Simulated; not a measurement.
An input (PBE, PAW, cutoff 420 eV, spin-orbit coupling left out):

Input:
```yaml
crystal:
  lattice:
    - [0, 2.8509593736, 2.8509593736]
    - [2.8509593736, 0, 2.8509593736]
    - [2.8509593736, 2.8509593736, 0]
  atoms:
    - { symbol: Se, position: [0.75, 0.75, 0.75], spin: 0 }
    - { symbol: V, position: [0, 0, 0], spin: 2.3 }
basis: { ecutwfc: 420, ecutrho_ratio: 4, xc_grid: 2, fft_grid_basis: typed }
kpoints: { mp_grid: { grid: [14, 14, 14] } }
hamiltonian:
  xc: pbe
  dispersion: none
  pseudopotentials: { kind: paw }
magnetization: { spin_polarized: true }
scf: { occupations: { method: fermi_dirac, width: 0.05 } }
output: { forces: true, stress: true }
checkpoint: { write: state.ck, write_every: 1000 }
```

Question: Which symmetry and how many k-points will the program report, and about how many plane waves at Γ?

Answer: Space group F-43m (ITA 216) with 24 operations, k-points 104 of 2744, and 893 plane waves at Γ.

The magnetic state is the one reached from the starting moments; the real material's order can differ, and small cells can't hold many antiferromagnetic ones. No phonon test of stability was made. The cell was made from ZnSe by this change: Zn → V; the result is a hypothetical phase, not in the database extracts checked.
